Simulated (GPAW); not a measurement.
Troubleshooting GPAW: a failed run on a (001) slab of HgPd (cut from a parent of space group no. 123; 4 atoms in the cell). The aim is a self-consistent single point with DFT PBE, plane waves, GPAW PAW datasets PBE (gpaw-data 1.0.1).

Cell that was meant: a = 3.0938 Å, b = 3.0938 Å, c = 21.6621 Å, α = 90.00°, β = 90.00°, γ = 90.00°.

Part of the input:

```python
calc = GPAW(mode={'name': 'pw', 'ecut': 550},
            xc='PBE',
            kpts=(7, 7, 1),
            occupations={'name': 'fermi-dirac', 'width': 298.15},
            nbands=-10,
            convergence={'density': 1e-05},
            symmetry={'symmorphic': False, 'tolerance': 0.0005},
            maxiter=40)

atoms.calc = calc
```

Output (repeated stretches shortened):

```
     iter     time        total  log10-change:
                         energy   eigst   dens
iter:   1 --:--:-- -6634.308300
iter:   2 --:--:-- -6614.809973   +0.40  -0.81
iter:   3 --:--:-- -6599.089845   +0.32  -0.86
iter:   4 --:--:-- -6600.632539   -0.37  -0.94
iter:   5 --:--:-- -6593.178171   +0.74  -0.94
   [... 31 lines left out ...]
iter:  37 --:--:-- -6596.697334   +0.69  -0.69
iter:  38 --:--:-- -6583.549168   +0.77  -0.84
iter:  39 --:--:-- -6584.986949   -0.26  -1.01
iter:  40 --:--:-- -6584.460792   -0.62  -1.02

Did not converge!

Here are some tips:

1) Make sure the geometry and spin-state is physically sound.
2) Use less aggressive density mixing.
3) Solve the eigenvalue problem more accurately at each scf-step.
4) Use a smoother distribution function for the occupation numbers.
5) Try adding more empty states.
6) Use enough k-points.
7) Don't let your structure optimization algorithm take too large steps.
8) Solve the Poisson equation more accurately.
9) Better initial guess for the wave functions.

See details here:

    https://gpaw.readthedocs.io/documentation/convergence.html
Traceback (most recent call last):
   [... frames left out ...]
gpaw.KohnShamConvergenceError: Did not converge!  See text output for help.
```

### Question
Find the mistake and give the fix.

### Answer
The fault is the smearing width. 298.15 looks like room temperature in kelvin, but GPAW reads the Fermi-Dirac width as an energy in eV, so the electrons are smeared over hundreds of eV. To fix it, give a small width in eV, such as 0.05. The run ended unconverged after 40 iterations.

An input that runs soundly differs in these lines (not the only fix; some lines may just follow from the change or write a value another way):
```diff
-            occupations={'name': 'fermi-dirac', 'width': 298.15},
+            occupations={'name': 'fermi-dirac', 'width': 0.05},
-            maxiter=40)
+            maxiter=100)
```

With that input, the run converged in 29 iterations: free energy E − TS (from the program's reference atoms) -9.0344 eV; Fermi level (on the code's own zero) 0.24 eV; pressure averaged over the cell with its vacuum -1.03 GPa; largest force (vector length) 0.648 eV/Å (DFT PBE, plane waves, GPAW PAW datasets PBE (gpaw-data 1.0.1)).

On the sound input: the starting cell comes from a database of computed structures (which also holds hypothetical and non-ambient phases and stackings), without a prior relaxation at this level. The slab is cut from that crystal, and its faces are unrelaxed. Its lattice was rescaled in the plane by a random factor within 2.5 % of one. Spin polarisation is off. The two faces of this cut differ, and no dipole correction was used.
